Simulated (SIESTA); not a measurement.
A self-consistent single point of MoW3Se6S2 (P3m1, 12 atoms in the cell) with SIESTA

Method of the run: LDA PW92, numerical atomic orbitals DZP, PseudoDojo LDA standard norm-conserving potentials (rewritten from UPF to PSML) (SIESTA).

The input file:

```
# files in the folder: Mo.psml W.psml Se.psml S.psml (PseudoDojo LDA standard)
SystemName  MoW3(Se3S)2
SystemLabel siesta

NumberOfAtoms                12
NumberOfSpecies              4
%block ChemicalSpeciesLabel
  1 42 Mo
  2 74 W
  3 34 Se
  4 16 S
%endblock ChemicalSpeciesLabel
LatticeConstant              1.0 Ang
%block LatticeVectors
     3.332233000    0.000000000    0.000000000
    -1.666117000    2.885799000    0.000000000
     0.000000000    0.000000000   37.923125000
%endblock LatticeVectors
AtomicCoordinatesFormat      Ang
%block AtomicCoordinatesAndAtomicSpecies
     0.000000000    0.000000000   10.686357394  1
     1.666117999    0.961932038    3.561739900  2
     1.666117999    0.961932038   17.810974887  2
     0.000000000    0.000000000   24.936350844  2
     1.666117999    0.961932038   12.395552637  3
     1.666117999    0.961932038   26.656164562  3
     0.000000000    0.000000000   16.091161169  3
     0.000000000    0.000000000   19.530409375  3
     1.666117999    0.961932038    8.977162150  3
     1.666117999    0.961932038   23.215778662  3
     0.000000000    0.000000000    1.999686381  4
     0.000000000    0.000000000    5.124172650  4
%endblock AtomicCoordinatesAndAtomicSpecies

XC.functional                LDA
XC.authors                   PW92
PAO.BasisSize                DZP
PAO.EnergyShift              0.01 Ry
MeshCutoff                   300 Ry
%block kgrid.MonkhorstPack
    4   0   0  0.0
    0   4   0  0.0
    0   0   1  0.0
%endblock kgrid.MonkhorstPack
OccupationFunction           MP
OccupationMPOrder            0
ElectronicTemperature        20.0 meV

MaxSCFIterations             150
SCF.Mixer.Method             Pulay
SCF.Mixer.Weight             0.1
SCF.Mixer.History            8
SCF.DM.Tolerance             1.0E-05
Diag.ParallelOverK           true
WriteForces                  true
```

The program printed (abridged):

```
reinit: Reading from file input.fdf

reinit: System Name: MoW3(Se3S)2
reinit: System Label: siesta

coor:   Atomic-coordinates input format  =     Cartesian coordinates
coor:                                          (in Angstroms)

siesta: Atomic coordinates (Bohr) and species
siesta:      0.00000   0.00000  20.19429  1        1
siesta:      3.14851   1.81779   6.73071  2        2
siesta:      3.14851   1.81779  33.65786  2        3
siesta:      0.00000   0.00000  47.12287  2        4
siesta:      3.14851   1.81779  23.42420  3        5
siesta:      3.14851   1.81779  50.37285  3        6
siesta:      0.00000   0.00000  30.40789  3        7
siesta:      0.00000   0.00000  36.90712  3        8
siesta:      3.14851   1.81779  16.96438  3        9
siesta:      3.14851   1.81779  43.87146  3       10
siesta:      0.00000   0.00000   3.77886  4       11
siesta:      0.00000   0.00000   9.68328  4       12

siesta: System type = slab

initatomlists: Number of atoms, orbitals, and projectors:     12   210   258

siesta: ******************** Simulation parameters ****************************
redata: Spin configuration                          = none
redata: Time-Reversal Symmetry                      = T
redata: Number of Atomic Species                    =        4
redata: Mesh Cutoff                                 =   300.0000 Ry
redata: Net charge of the system                    =     0.0000 |e|
redata: Min. number of SCF Iter                     =        0
redata: Max. number of SCF Iter                     =      150
redata: SCF convergence failure will abort job
redata: SCF mix quantity                            = Hamiltonian
redata: Mix DM or H after convergence               =   F
redata: Recompute H after scf cycle                 =   F
redata: Mix DM in first SCF step                    =   T
redata: No kicks to SCF
redata: DM Mixing Weight for Kicks                  =     0.5000
   [... lines left out ...]
diag: Used triangular part                          = Lower
diag: Absolute tolerance                            =  0.100E-15
diag: Orthogonalization factor                      =  0.100E-05
diag: Memory factor                                 =  1.0000

superc: Internal auxiliary supercell:     7 x     5 x     1  =      35
superc: Number of atoms, orbitals, and projectors:    420   7350   9030

                        Single-point calculation

superc: Internal auxiliary supercell:     7 x     5 x     1  =      35
superc: Number of atoms, orbitals, and projectors:    420   7350   9030

outcell: Unit cell vectors (Ang):
        3.332233    0.000000    0.000000
       -1.666117    2.885799    0.000000
        0.000000    0.000000   37.923125

outcell: Cell vector modules (Ang)   :    3.332233    3.332234   37.923125
outcell: Cell angles (23,13,12) (deg):     90.0000     90.0000    120.0000
outcell: Cell volume (Ang**3)        :    364.6746
new_DM -- step:     1
Initializing Density Matrix...

Attempting to read DM from file... Failed...
DM filled with atomic data:

InitMesh: MESH = 32 x 32 x 400 = 409600
InitMesh: Mesh cutoff (required, used) =   300.000   307.478 Ry

stepf: Methfessel-Paxton step function
       Using Hermite-Gauss polynomials of order  0
        iscf     Eharris(eV)        E_KS(eV)     FreeEng(eV)     dDmax    Ef(eV) dHmax(eV)
   scf:    1   -28378.115287   -28453.135168   -28453.135168  1.515328 -1.920760 25.105009
   scf:    2   -28504.456300   -28483.789267   -28483.789267  0.278813 -2.942918 11.896496
   scf:    3   -28492.780944   -28491.874523   -28491.874523  0.192049 -3.844421  3.144135
   scf:    4   -28491.857159   -28492.192012   -28492.192012  0.127589 -4.126673  3.866695
   scf:    5   -28492.691150   -28492.548154   -28492.548154  0.039116 -3.464175  1.168880
   scf:    6   -28492.426117   -28492.631699   -28492.631699  0.088829 -3.302148  2.163854
   [... 9 lines left out ...]
   scf:   16   -28492.803543   -28492.803543   -28492.803543  0.000042 -3.207140  0.000509
   scf:   17   -28492.803543   -28492.803543   -28492.803543  0.000015 -3.207052  0.000377
   scf:   18   -28492.803543   -28492.803543   -28492.803543  0.000017 -3.206998  0.000165
   scf:   19   -28492.803543   -28492.803543   -28492.803543  0.000010 -3.207010  0.000072
   scf:   20   -28492.803543   -28492.803543   -28492.803543  0.000001 -3.207013  0.000051
SCF Convergence by DM+H criterion
max |DM_out - DM_in|         :     0.0000014251
max |H_out - H_in|      (eV) :     0.0000507878
SCF cycle converged after 20 iterations

Using DM_out to compute the final energy and forces

siesta: E_KS(eV) =           -28492.8035

siesta: E_KS - E_eggbox =    -28492.8035

siesta: Atomic forces (eV/Ang):
     1    0.000026   -0.000017   -0.002658
     2   -0.000023    0.000014    0.028305
     3   -0.000024    0.000016    0.007653
     4    0.000028   -0.000018   -0.034320
     5   -0.000014    0.000009   -0.353748
     6   -0.000015    0.000009   -0.745115
     7    0.000014   -0.000009    0.444918
     8    0.000014   -0.000009   -0.413018
     9   -0.000014    0.000008    0.444719
    10   -0.000014    0.000009    0.437047
    11    0.000013   -0.000008    1.116943
    12    0.000013   -0.000008   -0.893767
   Tot    0.000005   -0.000004    0.036961
   Max    1.116943
   Res    0.311184    sqrt( Sum f_i^2 / 3N )
   Max    1.116943    constrained

Stress tensor Voigt[x,y,z,yz,xz,xy] (kbar):       72.94       72.94       63.60       -0.00        0.00        0.00
(Free)E + p*V (eV/cell)   -28508.6975
Target enthalpy (eV/cell)   -28492.8035

siesta: Program's energy decomposition (eV):
siesta: Ebs     =     -5416.452549
siesta: Eions   =     37199.997362
siesta: Ena     =      5885.913085
siesta: Ekin    =     15296.022527
siesta: Enl     =     -6993.666117
siesta: Eso     =         0.000000
siesta: Edftu   =         0.000000
siesta: DEna    =       202.713527
siesta: DUscf   =         4.788899
siesta: DUext   =         0.000000
siesta: Ex      =     -5233.999808
siesta: Ec      =      -454.578293
siesta: Exc     =     -5688.578101
siesta: Eharris =    -28492.803543
siesta: Etot    =    -28492.803543
siesta: FreeEng =    -28492.803543

siesta: Atomic forces (eV/Ang):
siesta:      1    0.000026   -0.000017   -0.002658
siesta:      2   -0.000023    0.000014    0.028305
siesta:      3   -0.000024    0.000016    0.007653
siesta:      4    0.000028   -0.000018   -0.034320
siesta:      5   -0.000014    0.000009   -0.353748
siesta:      6   -0.000015    0.000009   -0.745115
siesta:      7    0.000014   -0.000009    0.444918
siesta:      8    0.000014   -0.000009   -0.413018
siesta:      9   -0.000014    0.000008    0.444719
siesta:     10   -0.000014    0.000009    0.437047
siesta:     11    0.000013   -0.000008    1.116943
siesta:     12    0.000013   -0.000008   -0.893767
siesta: ----------------------------------------
siesta:    Tot    0.000005   -0.000004    0.036961

siesta: Stress tensor (static) (eV/Ang**3):
siesta:     0.045527    0.000000    0.000000
siesta:     0.000000    0.045527   -0.000000
siesta:     0.000000   -0.000000    0.039698

siesta: Cell volume =        364.674635 Ang**3

siesta: Pressure (static):
siesta:                Solid            Molecule  Units
siesta:          -0.00047469         -0.00032998  Ry/Bohr**3
siesta:          -0.04358394         -0.03029775  eV/Ang**3
siesta:         -69.82917212        -48.54235441  kBar

siesta: Electric dipole (a.u.)  =   -0.000000   -0.000000   -0.020394
siesta: Electric dipole (Debye) =   -0.000000   -0.000000   -0.051835
```

The run converged in 20 iterations.

The starting cell comes from a database of computed structures (which also holds hypothetical and non-ambient phases and stackings), without a prior relaxation at this level. Its lattice was rescaled by a random factor within 2.5 % of one. Values carry the incompleteness of an atom-centred basis. The cell holds a slab of four layers with vacuum above it, so it has no equilibrium volume, and the pressure of about -7 GPa is not that of a bulk crystal: it shows that the layers are stretched at this level, and its size depends on the vacuum. Forces in this geometry exceed 1 eV/Å.

Cost on one core of a shared machine: roughly 3 min.
